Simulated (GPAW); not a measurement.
Input and output of a self-consistent single point for YBrO (P1, 6 atoms in the cell) (GPAW).

Method: PBEsol, GPAW PAW datasets PBEsol (made by gpaw-setup) (plane waves; GPAW).

The change in words: atoms moved at random. Reference geometry:
```yaml
crystal:
  lattice:
    - [3.81821, 0.00000, 0.00000]
    - [0.00000, 3.81821, 0.00000]
    - [0.00000, 0.00000, 8.59219]
  atoms:
    - { symbol: Y, position: [0.00000, 0.50000, 0.13019] }
    - { symbol: Y, position: [0.50000, 0.00000, 0.86981] }
    - { symbol: Br, position: [0.00000, 0.50000, 0.67878] }
    - { symbol: Br, position: [0.50000, 0.00000, 0.32122] }
    - { symbol: O, position: [0.00000, 0.00000, 0.00000] }
    - { symbol: O, position: [0.50000, 0.50000, 0.00000] }
```

Reference input (self-consistent single point, DFT PBEsol, plane waves, GPAW PAW datasets PBEsol (made by gpaw-setup)): mode = pw; ecut = 900 eV; xc = PBEsol; kpts = 7 7 3; mesh shift (steps) = 0 0 0; occupations.name = fermi-dirac; occupations.width = 0.05 eV; nbands = -8; convergence.density = 1e-05 e/electron; convergence.bands = -6; symmetry.symmorphic = false; symmetry.tolerance = 0.0005. This run's input differs from it in these lines:

```diff
@@ -8,8 +8,8 @@
                     [0.000000, 0.000000, 8.592185]],
-              positions=[[0.000000, 1.909104, 1.118617],
-                         [1.909104, 0.000000, 7.473568],
-                         [0.000000, 1.909104, 5.832203],
-                         [1.909104, 0.000000, 2.759982],
-                         [0.000000, 0.000000, 0.000000],
-                         [1.909104, 1.909104, 0.000000]],
+              positions=[[0.003142, 1.942300, 1.094524],
+                         [1.937531, 0.017461, 7.451452],
+                         [0.027667, 1.939478, 5.779593],
+                         [1.920914, -0.031882, 2.781479],
+                         [-0.048625, -0.012726, 0.051673],
+                         [1.886684, 1.872683, 0.025648]],
               pbc=True)
```

The program printed (abridged):

```
     iter     time        total  log10-change:
                         energy   eigst   dens
iter:   1 --:--:--   -47.723048   +0.21
iter:   2 --:--:--   -46.180817   -0.89  -1.07
iter:   3 --:--:--   -42.683665   -0.12  -1.12
iter:   4 --:--:--   -42.899779   -1.73  -1.37
iter:   5 --:--:--   -42.961963   -1.55  -1.42
iter:   6 --:--:--   -42.709655   -0.75  -1.60
iter:   7 --:--:--   -42.623485   -1.88  -1.84
iter:   8 --:--:--   -42.657164   -2.14  -2.01
iter:   9 --:--:--   -42.634106   -2.92  -2.25
iter:  10 --:--:--   -42.628770   -2.17  -2.41
iter:  11 --:--:--   -42.626304c  -3.68  -2.80
   [... lines left out ...]
iter:  14 --:--:--   -42.626186c  -4.75  -3.35
iter:  15 --:--:--   -42.626371c  -4.28  -3.47
   [... 4 lines left out ...]
iter:  20 --:--:--   -42.626145c  -6.64  -4.02
iter:  21 --:--:--   -42.626144c  -6.66  -4.06
iter:  22 --:--:--   -42.626144c  -6.42  -4.12
iter:  23 --:--:--   -42.626144c  -6.63  -4.25
iter:  24 --:--:--   -42.626144c  -7.77c -4.33
iter:  25 --:--:--   -42.626144c  -7.99c -4.37
iter:  26 --:--:--   -42.626144c  -7.29  -4.40
iter:  27 --:--:--   -42.626145c  -6.24  -4.43
iter:  28 --:--:--   -42.626144c  -7.56c -4.49
iter:  29 --:--:--   -42.626144c  -7.15  -4.77
iter:  30 --:--:--   -42.626144c  -7.65c -5.09c
Converged after 30 iterations.

Dipole moment: (0.847838, 1.003404, -6.257816) |e|*Ang

Energy contributions relative to reference atoms: (reference = -329853.524445)

Kinetic:        +37.965413
Potential:      -41.027442
External:        +0.000000
XC:             -39.407318
Entropy (-ST):   -0.000000
Local:           -0.156797
SIC:             +0.000000
--------------------------
Free energy:    -42.626144
Extrapolated:   -42.626144

Showing only first 2 kpts
 Kpt  Band  Eigenvalues  Occupancy
  0    22      3.50368    2.00000
  0    23      3.53508    2.00000
  0    24      7.85625    0.00000
  0    25      8.12863    0.00000

  1    22      3.40474    2.00000
  1    23      3.41587    2.00000
  1    24      7.96655    0.00000
  1    25      8.36457    0.00000

Fermi level: 5.63206

Gap: 4.321 eV
Transition (v -> c):
   [... lines left out ...]
  0 Y    -0.20599   -0.43734    0.86646
  1 Y    -0.38213   -0.24675    0.57137
  2 Br   -0.04088   -0.04161    0.29256
  3 Br   -0.03777    0.00922   -0.06501
  4 O     0.49989    0.28743   -0.93339
  5 O     0.16733    0.42957   -0.73219

Stress tensor:
     0.007223     0.000584    -0.001891
     0.000584     0.005408     0.000732
    -0.001891     0.000732     0.006970
Stress (GPa, Voigt): [ 1.1572  0.8665  1.1167  0.1173 -0.303   0.0935]
```

The run converged in 30 iterations. GPAW prints stress with tension positive. Against the reference run the free energy goes up by 17.0 meV/atom, the largest force goes from 0.064 to 1.097 eV/Å and the gap on the mesh goes from 4.447 to 4.321 eV.

At such cutoffs GPAW's stress carries a finite-basis (Pulay) error, which enters relaxed cells too; its log prints stress with tension positive.

The starting cell comes from a database of computed structures (which also holds hypothetical and non-ambient phases and stackings), without a prior relaxation at this level. Its lattice was rescaled by a random factor within 2.5 % of one. For this run, on top of that: atoms moved at random. Forces in this geometry exceed 1 eV/Å.

Cost on one core of a shared machine: roughly 6 min.
